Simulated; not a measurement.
Take ZnGeP2 in the chalcopyrite structure (space group I-42d, No. 122; a = 5.4999 Å, c = 10.8444 Å) as the base.

(Cell as relaxed with PBE.)

Levels (PAW): PBE (420 eV, spin-orbit coupling left out); PBEsol (420 eV, spin-orbit coupling left out).

Each level relaxes its own structure.

```tsv
base	PBE	PBEsol
volume per atom	20.50 Å³	19.69 Å³
lattice parameter a	5.500 Å	5.424 Å
band gap	1.14 eV	1.07 eV
```

Now apply this change: electrons 7.0×10^21 cm⁻³, on a uniform background at fixed cell.

```json
[
 {"quantity": "gap between the host's bands", "PBE": "0.97 eV", "PBEsol": "[?]"},
 {"quantity": "shift of the gap caused by the change", "PBE": "-0.18 eV", "PBEsol": "[?]"},
 {"quantity": "gap character", "PBE": "indirect, Γ → X", "PBEsol": "[?]"},
 {"quantity": "Fermi level relative to the doped band's edge (positive inside the band; to 0.05 eV)", "PBE": "+0.55 eV", "PBEsol": "[?]"},
 {"quantity": "largest internal atomic displacement", "PBE": "0.042 Å", "PBEsol": "[?]"}
]
```

Problem. Given the PBE results, estimate those of PBEsol.

Solution. 
- gap between the host's bands, PBEsol: 0.91 eV
- shift of the gap caused by the change, PBEsol: -0.15 eV
- gap character, PBEsol: indirect, Γ → M–S (33 % along)
- Fermi level relative to the doped band's edge (positive inside the band; to 0.05 eV), PBEsol: +0.60 eV
- largest internal atomic displacement, PBEsol: 0.034 Å

PBE's gap between the host's bands lies 0.052 eV above PBEsol's; PBE's shift of the gap caused by the change lies 0.023 eV below PBEsol's; they disagree on the gap character; PBE's Fermi level from band edge lies 0.05 eV below PBEsol's; PBE's largest internal atomic displacement lies 0.008 Å above PBEsol's. Neither level is exact; PBEsol is the comparison here, not a measurement.

Carriers are added with a uniform compensating background; total energy and stress of such cells depend on the potential's zero and are not compared; many-body gap narrowing is missing at this level. Gaps are read on the SCF mesh and a high-symmetry path. Whether these cells are dynamically stable was not tested.
